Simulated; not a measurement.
**Co: pressure series**

The parent structure is Co in the hcp (Mg type) structure (space group P6_3/mmc, No. 194; a = 2.494 Å, c = 4.032 Å; ferromagnetic).

Cell and atoms are relaxed at each pressure.

The values are results of PBE, no spin-orbit coupling, not measurements.

| variant | c/a ratio | shortest interatomic distance |
|---|---|---|
| base | 1.617 | 2.477 Å |
| pressure −2 GPa | 1.616 | 2.485 Å |
| pressure −1 GPa | 1.617 | (withheld) |
| pressure 0.3 GPa | 1.617 | 2.476 Å |
| pressure 0.7 GPa | 1.617 | 2.475 Å |
| pressure 1.5 GPa | 1.617 | 2.472 Å |
| pressure 3 GPa | 1.617 | 2.466 Å |
| pressure 5 GPa | 1.617 | 2.459 Å |
| pressure 7.5 GPa | 1.617 | 2.451 Å |
| pressure 10 GPa | 1.617 | 2.442 Å |

Question: What belongs in the blanks?

Answer: 
- pressure −1 GPa, shortest interatomic distance: 2.481 Å

The ferromagnetic order set here is that of real hcp cobalt. Load acts through the strain it causes; cell and atoms are relaxed under it. Stability against distortions was not tested. Competing high-pressure phases were not computed.
